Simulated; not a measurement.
TaS2: pressure series

Base system: TaS$_{2}$ in the CdI2 type structure (space group P-3m1, No. 164; layered, stacked along the Cartesian z axis).

```yaml
crystal:
  lattice:
    - [3.32882, 0.00000, 0.00000]
    - [-1.66441, 2.88285, 0.00000]
    - [0.00000, 0.00000, 5.78549]
  atoms:
    - { symbol: Ta, position: [0.00000, 0.00000, 0.00000] }
    - { symbol: S, position: [0.33333, 0.66667, 0.26700] }
    - { symbol: S, position: [0.66667, 0.33333, 0.73300] }
```

Cell and atoms are relaxed at each pressure.

All numbers come from DFT with PBE-D3(BJ), PAW potentials and a 420 eV plane-wave cutoff, scalar-relativistic without spin-orbit coupling.

Two rows of this table had their results exchanged by mistake.

| pressure | volume per atom (Å³) | shortest distance (Å) | band gap |
|---|---|---|---|
| pressure −2 GPa | 19.76 | 2.475 | zero |
| pressure −1 GPa | 18.99 | 2.470 | zero |
| pressure 1.8 GPa | 17.87 | 2.459 | zero |
| pressure 4.2 GPa | 17.24 | 2.450 | zero |
| pressure 9 GPa | 16.36 | 2.435 | zero |
| pressure 18 GPa | 13.23 | 2.362 | zero |
| pressure 30 GPa | 14.17 | 2.387 | zero |
| pressure 45 GPa | 15.22 | 2.412 | zero |
| pressure 60 GPa | 12.52 | 2.342 | zero |

Which two?

The rows for pressure 18 GPa and pressure 45 GPa: the volume has to fall steadily with pressure, so 15.22 Å³ belongs to pressure 18 GPa and 13.23 Å³ to pressure 45 GPa.

Load acts through the strain it causes; cell and atoms are relaxed under it. The three-atom cell leaves out the charge-density wave that 1T-TaS2 forms on cooling at low pressure, so the zero gaps are those of the undistorted structure. No phonon test of stability was made. No other phases were tried under pressure. The final runs are not spin-polarised. An odd electron count without spin: TaS2.
